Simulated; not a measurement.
Band offsets of ZnO less AlN at a (10-10) junction, both in the wurtzite type on the lattice of AlN, plain interfaces, from a 4/6 superlattice relaxed at PBE. Every level ran on that geometry; hybrids on coarser meshes.

Values marked by level come from PBE (plane waves to 420 eV, PAW); r2SCAN (plane waves to 500 eV, PAW); HSE06 (plane waves to 420 eV, PAW). Geometries and values that name no level are of the first. Spin–orbit coupling is left out; PBE gaps are too small against experiment. Its k-point mesh 8×5×1, Fermi–Dirac width 0.01 eV. HSE06 ran on meshes of its own (6×4×4); its edges and gaps are taken over the mesh and over extra points off it, mostly where PBE has its edges.

```csv
level,valence offset (eV),conduction offset (eV),alignment
PBE,-0.04,-3.35,–
r2SCAN,-0.11,-3.62,type II
"HSE06 edges, PBE line-up",?,?,?
```

### Question
Some entries are withheld; supply them.

### Answer

- HSE06 edges, PBE line-up, valence offset (eV): -0.41
- HSE06 edges, PBE line-up, conduction offset (eV): -3.36
- HSE06 edges, PBE line-up, alignment: type II

Against the last row, PBE's valence offset differs by +0.37 eV and its conduction offset by +0.01 eV (PBE less that row).
